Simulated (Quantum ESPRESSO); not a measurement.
**Quantum ESPRESSO run on CdAu (P-6m2, 2 atoms in the cell): self-consistent single point**

Method of the run: PBEsol, PseudoDojo standard norm-conserving (PBESOL) pseudopotentials (plane waves; Quantum ESPRESSO 7.5).

Input as run:

```fortran
&CONTROL
  calculation = 'scf'
  prefix = 'CdAu'
  outdir = './out'
  pseudo_dir = './'
  verbosity = 'high'
  tprnfor = .true.
  tstress = .true.
/
&SYSTEM
  ibrav = 0
  nat = 2
  ntyp = 2
  ecutwfc = 105
  occupations = 'smearing'
  smearing = 'fd'
  degauss = 0.0073499
/
&ELECTRONS
  conv_thr = 1.0d-10
  mixing_beta = 0.5
/
ATOMIC_SPECIES
Cd   112.4140  Cd.upf
Au   196.9666  Au.upf
ATOMIC_POSITIONS {crystal}
Cd    0.000000000    0.000000000    0.000000000
Au    0.333333333    0.666666667    0.500000000
K_POINTS {automatic}
8 8 5  0 0 0
CELL_PARAMETERS {bohr}
   5.839877023     0.000000000     0.000000000
  -2.919938511     5.057481856     0.000000000
   0.000000000     0.000000000     8.695159023
```

The program printed (abridged):

```
     Message from routine setup:
     using ibrav=0 with symmetry is DISCOURAGED, use correct ibrav instead
     G-vector sticks info
     --------------------
     sticks:   dense  smooth     PW     G-vecs:    dense   smooth      PW
     Sum         979     979    283                37227    37227    5725

     bravais-lattice index     =            0
     lattice parameter (alat)  =       5.8399  a.u.
     unit-cell volume          =     256.8121 (a.u.)^3
     number of atoms/cell      =            2
     number of atomic types    =            2
     number of electrons       =        39.00
     number of Kohn-Sham states=           24
     kinetic-energy cutoff     =     105.0000  Ry
     charge density cutoff     =     420.0000  Ry
     scf convergence threshold =      1.0E-10
     mixing beta               =       0.5000
     number of iterations used =            8  plain     mixing
     Exchange-correlation= PBESOL
                           (   1   4  10   8   0   0   0)

     crystal axes: (cart. coord. in units of alat)
               a(1) = (   1.000000   0.000000   0.000000 )
               a(2) = (  -0.500000   0.866025   0.000000 )
               a(3) = (   0.000000   0.000000   1.488928 )

     reciprocal axes: (cart. coord. in units 2 pi/alat)
               b(1) = (  1.000000  0.577350 -0.000000 )
               b(2) = (  0.000000  1.154701  0.000000 )
               b(3) = (  0.000000 -0.000000  0.671624 )

     ./Cd.upf
     Pseudo is Norm-conserving + core correction, Zval = 20.0
     Using radial grid of 1368 points,  6 beta functions with:

     ./Au.upf
     Pseudo is Norm-conserving + core correction, Zval = 19.0
     Using radial grid of 1340 points,  7 beta functions with:

     atomic species   valence    mass     pseudopotential
     Cd               20.00   112.41400     Cd( 1.00)
     Au               19.00   196.96660     Au( 1.00)

     12 Sym. Ops. (no inversion) found

   Cartesian axes

     site n.     atom                  positions (alat units)
         1        Cd     tau(   1) = (   0.0000000   0.0000000   0.0000000  )
         2        Au     tau(   2) = (  -0.0000000   0.5773503   0.7444642  )

   Crystallographic axes

     site n.     atom                  positions (cryst. coord.)
         1        Cd     tau(   1) = (  0.0000000  0.0000000  0.0000000  )
         2        Au     tau(   2) = (  0.3333333  0.6666667  0.5000000  )

     number of k points=    30  Fermi-Dirac smearing, width (Ry)=  0.0073
                       cart. coord. in units 2pi/alat
        k(    1) = (   0.0000000   0.0000000   0.0000000), wk =   0.0062500
        k(    2) = (   0.0000000   0.0000000   0.1343248), wk =   0.0125000
        k(    3) = (   0.0000000   0.0000000   0.2686496), wk =   0.0125000
   [... 27 lines left out ...]

     Dense  grid:    37227 G-vectors     FFT dimensions: (  40,  40,  60)

     Initial potential from superposition of free atoms

     starting charge      38.9997, renormalised to      39.0000

     Self-consistent Calculation

     iteration #  1     ecut=   105.00 Ry     beta= 0.50
     Davidson diagonalization with overlap

---- Real-time Memory Report at c_bands before calling an iterative solver
           111 MiB given to the printing process from OS
            79 MiB allocation reported by mallinfo(arena+hblkhd)
------------------
     ethr =  1.00E-02,  avg # of iterations =  3.5

     Threshold (ethr) on eigenvalues was too large:
     Diagonalizing with lowered threshold

     Davidson diagonalization with overlap

---- Real-time Memory Report at c_bands before calling an iterative solver
           118 MiB given to the printing process from OS
            84 MiB allocation reported by mallinfo(arena+hblkhd)
------------------
     ethr =  2.39E-04,  avg # of iterations =  2.5

     total energy              =    -645.25058938 Ry
     estimated scf accuracy    <       0.09522891 Ry

     iteration #  2     ecut=   105.00 Ry     beta= 0.50
     Davidson diagonalization with overlap

---- Real-time Memory Report at c_bands before calling an iterative solver
           124 MiB given to the printing process from OS
            94 MiB allocation reported by mallinfo(arena+hblkhd)
------------------
     ethr =  2.44E-04,  avg # of iterations =  2.0

     total energy              =    -645.27037862 Ry
     estimated scf accuracy    <       0.01776436 Ry

     iteration #  3     ecut=   105.00 Ry     beta= 0.50
     Davidson diagonalization with overlap

---- Real-time Memory Report at c_bands before calling an iterative solver
           125 MiB given to the printing process from OS
            95 MiB allocation reported by mallinfo(arena+hblkhd)
------------------
     ethr =  4.55E-05,  avg # of iterations =  2.3

     total energy              =    -645.27427918 Ry
     estimated scf accuracy    <       0.00281482 Ry

   [... 4 blocks of this kind left out ...]

     iteration #  8     ecut=   105.00 Ry     beta= 0.50
     Davidson diagonalization with overlap

---- Real-time Memory Report at c_bands before calling an iterative solver
           130 MiB given to the printing process from OS
           101 MiB allocation reported by mallinfo(arena+hblkhd)
------------------
     ethr =  4.32E-11,  avg # of iterations =  2.5

     total energy              =    -645.27470686 Ry
     estimated scf accuracy    <          7.5E-10 Ry

     iteration #  9     ecut=   105.00 Ry     beta= 0.50
     Davidson diagonalization with overlap

---- Real-time Memory Report at c_bands before calling an iterative solver
           131 MiB given to the printing process from OS
           102 MiB allocation reported by mallinfo(arena+hblkhd)
------------------
     ethr =  1.91E-12,  avg # of iterations =  2.6

     End of self-consistent calculation

          k = 0.0000 0.0000 0.0000 (  4661 PWs)   bands (ev):

   -88.3345 -85.3587 -46.4398 -46.4398 -46.4045 -39.7098 -39.5564 -39.5564
     7.9979   8.0219   8.4548   8.4548   8.9256   8.9256  11.9520  13.1479
    13.1479  14.0826  14.0826  16.2885  19.4074  30.5099  31.0657  31.0657

     occupation numbers
     1.0000   1.0000   1.0000   1.0000   1.0000   1.0000   1.0000   1.0000
     1.0000   1.0000   1.0000   1.0000   1.0000   1.0000   1.0000   1.0000
     1.0000   1.0000   1.0000   1.0000   0.0000   0.0000   0.0000   0.0000

          k = 0.0000 0.0000 0.1343 (  4684 PWs)   bands (ev):

   -88.3345 -85.3587 -46.4397 -46.4397 -46.4044 -39.7101 -39.5564 -39.5564
     8.0282   8.3877   8.4420   8.4420   8.9248   8.9248  11.8056  13.1822
    13.1822  14.0763  14.0763  14.4624  21.8975  30.3401  31.2153  31.2153

     occupation numbers
     1.0000   1.0000   1.0000   1.0000   1.0000   1.0000   1.0000   1.0000
     1.0000   1.0000   1.0000   1.0000   1.0000   1.0000   1.0000   1.0000
     1.0000   1.0000   1.0000   1.0000   0.0000   0.0000   0.0000   0.0000

   [... 28 blocks of this kind left out ...]

     the Fermi energy is    17.4301 ev

!    total energy              =    -645.27470686 Ry
     estimated scf accuracy    <          3.3E-11 Ry
     smearing contrib. (-TS)   =      -0.00183494 Ry
     internal energy E=F+TS    =    -645.27287192 Ry

     The total energy is F=E-TS. E is the sum of the following terms:
     one-electron contribution =    -258.63808891 Ry
     hartree contribution      =     146.72909558 Ry
     xc contribution           =     -98.34868301 Ry
     ewald contribution        =    -435.01519558 Ry

     convergence has been achieved in   9 iterations

     Forces acting on atoms (cartesian axes, Ry/au):

     atom    1 type  1   force =    -0.00000000   -0.00000000    0.00000000
     atom    2 type  2   force =    -0.00000000   -0.00000000    0.00000000

     Total force =     0.000000     Total SCF correction =     0.000000

          total   stress  (Ry/bohr**3)                   (kbar)     P=      -38.99
  -0.00023244   0.00000000   0.00000000          -34.19        0.00        0.00
   0.00000000  -0.00023244  -0.00000000            0.00      -34.19       -0.00
   0.00000000   0.00000000  -0.00033028            0.00        0.00      -48.59

   JOB DONE.
```

The run converged in 9 iterations.

The starting cell comes from a database of computed structures (which also holds hypothetical and non-ambient phases and stackings), without a prior relaxation at this level. With a pressure of about -4 GPa the cell is away from its equilibrium volume at this level.
